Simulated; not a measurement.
Start of a relaxation of (Li,Ag)NbO3 alloy cell AgLiNb2O6 (LiNbO3 type start), prepared with a machine-learned potential:

```
CELL_PARAMETERS angstrom
      2.70849    -4.69125     0.00000
      2.70849     1.56375     4.79315
     -5.41698    -3.12750     4.79315
ATOMIC_POSITIONS crystal
  Ag 0.00000 0.49230 0.74615
  Ag 0.50000 0.99230 0.24615
  Li 0.00000 0.41958 0.20979
  Li 0.50000 0.91958 0.70979
  Nb 0.00000 0.99250 0.99625
  Nb 0.50000 0.49250 0.49625
  Nb 0.00000 0.00421 0.50210
  Nb 0.50000 0.50421 0.00210
  O  0.69491 0.22778 0.57150
  O  0.19491 0.72778 0.07150
  O  0.19493 0.33794 0.46134
  O  0.69493 0.83794 0.96134
  O  0.11016 0.03285 0.76644
  O  0.61016 0.53285 0.26644
  O  0.77641 0.75343 0.55879
  O  0.27641 0.25344 0.05879
  O  0.29387 0.82371 0.48851
  O  0.79387 0.32371 0.98851
  O  0.92972 0.04730 0.26492
  O  0.42972 0.54730 0.76492
```

Level of theory: PBE (plane waves to 420 eV, PAW). Scalar-relativistic, without spin–orbit coupling; the runs are not spin-polarised. Its k-point mesh 4×4×3, Fermi–Dirac width 0.01 eV.

Held fixed: nothing of the cell; free forces relaxed under 0.03 eV/Å.

Question: What does it relax into, and how much energy is released?

Answer: The energy falls by 0.102 eV, and the end has space group R3, which the start had and the run cannot lower.

```
CELL_PARAMETERS angstrom
      2.71304    -4.69920    -0.00011
      2.71304     1.56651     4.70885
     -5.42614    -3.13272     4.70878
ATOMIC_POSITIONS crystal
  Ag 0.99999 0.50360 0.75180
  Ag 0.49999 0.00360 0.25180
  Li 0.00003 0.41992 0.20996
  Li 0.50003 0.91992 0.70996
  Nb 0.00001 0.99107 0.99555
  Nb 0.50001 0.49107 0.49555
  Nb 0.00002 0.00354 0.50177
  Nb 0.50002 0.50354 0.00177
  O  0.69660 0.22965 0.56768
  O  0.19660 0.72965 0.06768
  O  0.19883 0.33421 0.46314
  O  0.69883 0.83421 0.96314
  O  0.10454 0.03082 0.76652
  O  0.60454 0.53082 0.26652
  O  0.77873 0.75215 0.55725
  O  0.27873 0.25215 0.05725
  O  0.29181 0.82269 0.48670
  O  0.79181 0.32269 0.98670
  O  0.92945 0.04395 0.26544
  O  0.42945 0.54395 0.76544
```
